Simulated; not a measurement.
Generalised stacking-fault line: Li2O (antifluorite), {111} plane, cut in the gap of 1.34 Å between Li and Li layers, slip along 1/2<110>

These are PBE (plane waves to 420 eV, PAW) values and carry that method's errors.

One fault in a tilted periodic cell of 18 layers (16.026 Å high, held); atoms relax along the normal alone, which with the held height raises the peaks somewhat. Slip vector 3.271 Å long. k-points: Γ-centred 9×9×2 mesh; occupations: Fermi-Dirac, 0.050 eV; spin polarisation not allowed. No spin-orbit coupling.

(fraction of slip, γ (mJ/m²)): (0.000, 0); (0.083, 159); (0.167, 571); (0.250, 1029); (0.333, 1353); (0.417, 1533); (0.500, 1590); (0.583, 1533); (0.667, 1353); (0.750, 1029); (0.833, 571); (0.917, 159)

```yaml
highest_fault_energy_on_the_line: 1590 mJ/m² at 0.50 of the slip
inner minima (faults that can rest on this line): none on the points computed
steepest rise (ideal shear stress of rigid slip, from neighbouring points): 17 GPa
pressure_of_the_held_cell_at_the_peak: 2.50 GPa
```
